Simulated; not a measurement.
```xyz
2
Lattice="0.0000 1.7223 1.7223 1.7223 0.0000 1.7223 1.7223 1.7223 0.0000" Properties=species:S:1:pos:R:3 pbc="T T T"
C      0.0000     0.0000     0.0000
C      0.8611     0.8611     0.8611
```

The numbers are results of PBEsol, finite-displacement electron-phonon coupling, linearised Boltzmann equation (plane waves, PAW, scalar-relativistic), not measurements. Condition of this run: hydrostatic pressure 50 GPa (the target of the relaxation). Cell: relaxed with this functional, without spin-orbit coupling, then loaded as said.

Q: What phonon-limited electron drift mobility does this give at 300 K?

A: 1720 cm²/(V·s).

Scattering by harmonic phonons alone: no impurities, screening or carrier-carrier scattering, bands fixed at 0 K. On a fine mesh of half the divisions the value is 1766 cm²/(V·s). The mesh was bound by memory.
